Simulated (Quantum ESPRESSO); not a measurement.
**Several settings converged on the (001) slab of Sc (cut from a parent of space group no. 194; 4 atoms in the cell)**

```
Sc
1.0
    3.31993     0.00000     0.00000
   -1.65996     2.87514     0.00000
    0.00000     0.00000    21.92872
Sc
4
Direct
  0.66667   0.33333   0.43974
  0.33333   0.66667   0.31922
  0.66667   0.33333   0.68078
  0.33333   0.66667   0.56026
```

Base method: PBE, SSSP 1.1.2 efficiency (PBE) pseudopotentials (plane waves; Quantum ESPRESSO 7.5).

Base settings: ecutwfc = 60 Ry; occupations = smearing; smearing = fermi-dirac; degauss = 0.0073499 Ry; mixing_mode = local-TF; potentials = {Sc: Sc_ONCV_PBE-1.0.oncvpsp.upf}; K_POINTS = automatic 5 5 1 0 0 0; conv_thr = 1e-09 Ry; mixing_beta = 0.3.

The count of work is k-points × plane waves × bands × iterations; it is no time. Core times come from one kind of shared machine, to one figure; runs under 30 s give none.

**The vacuum**

The mesh stays at the base's, so the ladder's end is converged at best in this setting alone.

Only quantities that move along the ladder and can be compared are tabulated.

| vacuum between outermost atoms (Å) | free energy less the last step's (meV/atom) | largest difference of a force vector from the last step's (eV/Å) | count of work / last |
|---|---|---|---|
| 3.0 | -334.12 | 0.633 | 0.15 |
| 4.0 | -182.26 | 0.564 | 0.19 |
| 5.0 | -70.25 | 0.287 | 0.24 |
| 7.0 | -4.20 | 0.039 | 0.22 |
| 10.0 | -0.01 | 0.001 | 0.27 |
| 14.0 | -0.01 | 0.001 | 0.58 |
| 30.0 | 0.00 | 0.000 | 1.0 |

Smallest vacuum between outermost atoms (Å) that holds the forces within 0.02 eV/Å of the last step, with all finer ones: 10.0, at 0.27 of the last step's count of work; the step before is off by 0.039 eV/Å.

Smallest vacuum between outermost atoms (Å) that holds the free energy within 1 meV/atom of the last step, with all finer ones: 10.0, at 0.27 of the last step's count of work; the step before is off by 4.2 meV/atom.

**The k-point mesh**

Only quantities that move along the ladder and can be compared are tabulated.

| K_POINTS | free energy less the last step's (meV/atom) | largest difference of a force vector from the last step's (eV/Å) | count of work / last | core time / last (rough) |
|---|---|---|---|---|
| automatic 2 2 1 0 0 0 | -301.30 | 0.238 | 0.054 | 0.07 |
| automatic 4 4 1 0 0 0 | 15.33 | 0.025 | 0.12 | 0.1 |
| automatic 5 5 1 0 0 0 | -2.55 | 0.006 | 0.15 | 0.2 |
| automatic 7 7 1 0 0 0 | 0.01 | 0.002 | 0.17 | 0.2 |
| automatic 10 10 1 0 0 0 | -0.01 | 0.000 | 0.36 | 0.4 |
| automatic 21 21 1 0 0 0 | 0.00 | 0.000 | 1.0 | 1 |

Coarsest K_POINTS that holds the free energy within 5 meV/atom of the last step, with all finer ones: automatic 5 5 1 0 0 0, at 0.15 of the last step's count of work and about 0.2 of the last step's time; the step before is off by 15 meV/atom.

Coarsest K_POINTS that holds the forces within 0.005 eV/Å of the last step, with all finer ones: automatic 7 7 1 0 0 0, at 0.17 of the last step's count of work and about 0.2 of the last step's time; the step before is off by 0.006 eV/Å.

**The plane-wave cutoff**

The mesh stays at the base's, so the ladder's end is converged at best in this setting alone.

Only quantities that move along the ladder and can be compared are tabulated.

| ecutwfc | free energy less the last step's (meV/atom) | largest difference of a force vector from the last step's (eV/Å) | count of work / last | core time / last (rough) |
|---|---|---|---|---|
| 30 Ry | 117.80 | 0.017 | 0.078 | – |
| 36 Ry | 12.63 | 0.002 | 0.11 | – |
| 42 Ry | 1.64 | 0.001 | 0.13 | – |
| 60 Ry | 0.96 | 0.000 | 0.30 | 0.3 |
| 72 Ry | 0.57 | 0.000 | 0.24 | 0.2 |
| 120 Ry | 0.00 | 0.000 | 1.0 | 1 |

Coarsest ecutwfc that holds the forces within 0.005 eV/Å of the last step, with all finer ones: 36 Ry, at 0.11 of the last step's count of work; the step before is off by 0.017 eV/Å.

Coarsest ecutwfc that holds the free energy within 2 meV/atom of the last step, with all finer ones: 42 Ry, at 0.13 of the last step's count of work; the step before is off by 13 meV/atom.

On the base run: the starting cell has typed, rounded lattice constants, without a prior relaxation at this level. The slab is cut from that crystal, and its faces are unrelaxed. Its lattice was rescaled by up to half a per cent. Without a gap this mesh is coarse (it stands for a supercell whose shortest in-plane vector is 17 Å).
